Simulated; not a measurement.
We consider hexagonal WC, described by HSE06 (plane waves, PAW).

Settings: plane-wave cutoff 520 eV, 12×12×12 k mesh, Fermi–Dirac smearing of a width set by the program, no spin polarisation, scalar-relativistic PAW data made under PBE.

Cell (relaxed at this level):

```
WC
1.0
    2.89868     0.00000     0.00000
   -1.44934     2.51033     0.00000
    0.00000     0.00000     2.82654
W C
1 1
Cartesian
  0.00000   0.00000   0.00000
  0.00000   1.67356   1.41327
```

### Question
What does this level give for the elastic constant C13, elastic constant C33, Young modulus, Voigt–Reuss–Hill bulk modulus, elastic constant C44, elastic constant C11, elastic constant C12 and elastic constant C66?

### Answer

* **elastic constant C13**: 175 GPa
* **elastic constant C33**: 1068 GPa
* **Young modulus**: 778 GPa
* **Voigt–Reuss–Hill bulk modulus**: 425 GPa
* **elastic constant C44**: 343 GPa
* **elastic constant C11**: 794 GPa
* **elastic constant C12**: 245 GPa
* **elastic constant C66**: 274 GPa

Note: hybrids on metals are sensitive to the k mesh.

Elastic constants are with the ions relaxed.

Spin–orbit coupling is not included.

Computed values are for the static lattice.
